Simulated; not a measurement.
Unnamed-code run on YSi2Rh3 (P6mm, 6 atoms in the cell): self-consistent single point.

Method: PBEsol, default PAW files made with PBE (plane waves; the unnamed code).

```yaml
crystal:
  lattice:
    - [5.45552, 0.00000, 0.00000]
    - [-2.72776, 4.72462, 0.00000]
    - [0.00000, 0.00000, 3.59293]
  atoms:
    - { symbol: Y, position: [0.00000, 0.00000, 0.01392] }
    - { symbol: Si, position: [0.66667, 0.33333, 0.00000] }
    - { symbol: Si, position: [0.33333, 0.66667, 0.00000] }
    - { symbol: Rh, position: [0.00000, 0.50000, 0.50000] }
    - { symbol: Rh, position: [0.50000, 0.00000, 0.50000] }
    - { symbol: Rh, position: [0.50000, 0.50000, 0.50000] }
```

Reference input (self-consistent single point, DFT, PBEsol, plane waves, default PAW files made with PBE): basis.ecutwfc = 420 eV; kpoints.mp_grid.grid = 7 7 9; hamiltonian.xc = pbesol; hamiltonian.pseudopotentials = {kind: paw} (the program's default PAW files); scf.occupations.method = fermi_dirac; scf.occupations.width = 0.1 eV. This run's input differs from it in these lines:

Unnamed-code input:
```diff
@@ -15,3 +15,3 @@
 kpoints:
-  mp_grid: { grid: [7, 7, 9] }
+  mp_grid: { grid: [5, 5, 7] }
 hamiltonian:
@@ -20,3 +20,3 @@
 scf:
-  occupations: { method: fermi_dirac, width: 0.1 }
+  occupations: { method: fermi_dirac, width: 0.02 }
 output:
```

Output (repeated stretches shortened):

```
SCF iter   1: F=—  HF=-24060.747322 eV  |F-HF|=—  |Δ(HF+E_count)|=         —  Δρ=8.29e-3  dr2=8.00e-2  ethr=1.77e-3  ⟨swp⟩=6.2  Hψ=3213  notcnv=0
all-band conjugate gradients solve this SCF's bands
preconditioner: auto → Resta (q_TF=auto, 2.604 Å⁻¹)
SCF iter   2: F=—  HF=-24060.736481 eV  |F-HF|=—  |Δ(HF+E_count)|=   1.08e-2  Δρ=3.14e-3  dr2=1.22e-2  ethr=1.14e-4  ⟨swp⟩=2.0  Hψ=1117  notcnv=0  defer=33
SCF iter   3: F=—  HF=-24060.734550 eV  |F-HF|=—  |Δ(HF+E_count)|=   1.93e-3  Δρ=6.71e-4  dr2=5.49e-4  ethr=1.74e-5  ⟨swp⟩=2.0  Hψ=1134  notcnv=0  defer=36
SCF iter   4: F=—  HF=-24060.734442 eV  |F-HF|=—  |Δ(HF+E_count)|=   1.08e-4  Δρ=9.95e-5  dr2=1.34e-5  ethr=7.85e-7  ⟨swp⟩=2.0  Hψ=1175  notcnv=0  defer=36
SCF iter   5: F=—  HF=-24060.734447 eV  |F-HF|=—  |Δ(HF+E_count)|=   4.90e-6  Δρ=2.58e-5  dr2=6.01e-7  ethr=1.92e-8  ⟨swp⟩=2.0  Hψ=1201  notcnv=0  defer=36
SCF iter   6: F=-24060.734447 eV  HF=-24060.734447 eV  |F-HF|=1.07e-9  |Δ(HF+E_count)|=   2.05e-8  Δρ=4.38e-6  dr2=1.85e-8  ethr=1.43e-10  ⟨swp⟩=8.4  Hψ=3357  notcnv=0
SCF 1 converged in 6 iterations: F = -24060.734447 eV  dr2 = 1.85e-8
Free energy (F): -24060.734447 eV
Internal energy: -24060.731029 eV  (E = F + TS)
E sigma→0 (E₀):  -24060.732738 eV
Entropy (-TS):   -0.003418 eV (-0.570 meV/atom)
Fermi energy:    16.794582 eV
--- Forces (eV/Å), atoms counted from 1 ---
  atom   1  Y      0.00000000     0.00000000    -0.05614042
  atom   2  Si     0.00000000    -0.00000000    -0.01746471
  atom   3  Si     0.00000000     0.00000000    -0.01746471
  atom   4  Rh     0.00000000     0.00000000     0.03034739
  atom   5  Rh     0.00000000     0.00000000     0.03034739
  atom   6  Rh     0.00000000     0.00000000     0.03034739
--- Stress (GPa, compression-positive) ---
        1.663780       0.000000       0.000000
        0.000000       1.663780      -0.000000
        0.000000      -0.000000       5.298196
  P = ⅓ Tr σ = 2.8753 GPa (28.753 kbar)
  The stress holds the Pulay correction. Without it, at fixed plane waves, as pw.x and ABINIT print it: P = 2.8115 GPa
```

The run converged in 6 iterations. Against the reference run the free energy drops by 4.2 meV/atom, the pressure goes from 2.97 to 2.88 GPa, the zz stress (positive for compression) goes from 5.62 to 5.30 GPa and the largest force goes from 0.062 to 0.056 eV/Å. On a fixed mesh a narrower Fermi–Dirac width can't lower the free energy, so its drop comes from the coarser k-mesh, which isn't converged at this width.

The starting cell comes from a database of computed structures (which also holds hypothetical and non-ambient phases and stackings), without a prior relaxation at this level. Its lattice was rescaled by up to half a per cent. One atom was moved a little off its site on purpose. Spin polarisation is off. The unnamed code's pressure includes its estimate of the finite-basis (Pulay) stress.
